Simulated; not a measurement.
The parent structure is SiC in the wurtzite structure (space group P6_3mc, No. 186; a = 3.076 Å, c = 5.048 Å). Axes: x lies along a and z along c of the hexagonal cell.

It is then changed as follows: the symmetric strain tensor [0.0026 -0.0075 0.0029; -0.0075 -0.0181 0.0062; 0.0029 0.0062 0.0034], atoms relaxed at fixed cell.

Levels (PAW): PBEsol (420 eV, spin-orbit coupling left out); r2SCAN (500 eV, no SOC).

The geometry is relaxed with PBEsol.

| Item | Value |
|---|---|
| PBEsol lowest conduction level above the VBM at special points | T 2.34 eV; Z 2.58 eV; R 2.86 eV; Y 2.92 eV |
| PBEsol smallest direct gap | 3.88 eV |
| PBEsol electron mass | 0.26, 0.41, 0.43 mₑ (off the special points) |

Q: How does going to r2SCAN change the lowest conduction level above the VBM at special points, smallest direct gap and electron mass?

A: The lowest conduction level above the VBM at special points changes from T 2.34 eV; Z 2.58 eV; R 2.86 eV; Y 2.92 eV to T 2.89 eV; Z 3.14 eV; R 3.39 eV; Y 3.49 eV; the smallest direct gap increases by 0.62 eV to 4.50 eV; the electron mass (principal values) goes from 0.26, 0.41, 0.43 mₑ (off the special points) to 0.26, 0.41, 0.44 mₑ (off the special points).

Single points use the geometry relaxed with PBEsol. Masses are band curvatures over ±0.01 Å⁻¹ around the edge. The strain lowers the symmetry to P1, so no symmetry held the atoms in the relaxation. k-point labels follow each cell's own Brillouin zone.
